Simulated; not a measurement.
Base system: Bi2Se3 in the Bi2Te3 type structure (space group R-3m, No. 166; a = 4.082 Å, c = 27.664 Å (hexagonal axes)).

The change: the layers are restacked (one layer a cell, next layer shifted by [0, 0], start P-3m1; shifts [u, v] are in units of the layer's in-plane vectors (at 120° in hexagonal layers), while a₁, a₂ are such vectors taken at 60°) and relaxed.

Levels (PAW, earlier PAW set): PBEsol-D3(BJ) (420 eV, spin-orbit coupling left out); r2SCAN (500 eV, spin-orbit coupling left out); HSE06 (420 eV, no SOC).

At the geometry relaxed with PBEsol-D3(BJ), these levels gave the following band gaps, in shuffled order: (a) 0.11 eV, (b) 0.60 eV, (c) 0.47 eV.

### Question
Match each gap to its level.

### Answer
(a) PBEsol-D3(BJ); (b) HSE06; (c) r2SCAN.

Single points use the geometry relaxed with PBEsol-D3(BJ). With Bi present, leaving out spin-orbit coupling can change the band edges. Stability against distortions was not tested. All final runs are without spin polarisation. A zero or small gap of Bi2Se3 can be the functional's error rather than a property of the material.
